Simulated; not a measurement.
## A computed series for NbC: response to strain

The reference is NbC in the rock salt structure (space group Fm-3m, No. 225; a = 4.482 Å; relaxed with 0.1 eV smearing).

Strains are applied to the cell and any free atomic positions relax.

Method: r2SCAN, PAW, 500 eV (no spin-orbit coupling).

```
isotropic strain (%)  pressure (GPa)
--------------------  --------------
-1.4                            14.4
-0.71                            6.9
-0.16                              ?
0                                0.0
```

Fit P = P₀ − Bδ with δ = (1 + ε)³ − 1 to the rows shown and predict the withheld row.

Least squares on the printed values gives P₀ = -0.1 GPa, B = 348 GPa (a mean over the range) (largest residual 0.3 GPa); this predicts 1.5 GPa, and the run gives 1.5 GPa, in agreement.

Stability against distortions was not tested. The final runs are not spin-polarised. An odd electron count without spin: NbC.
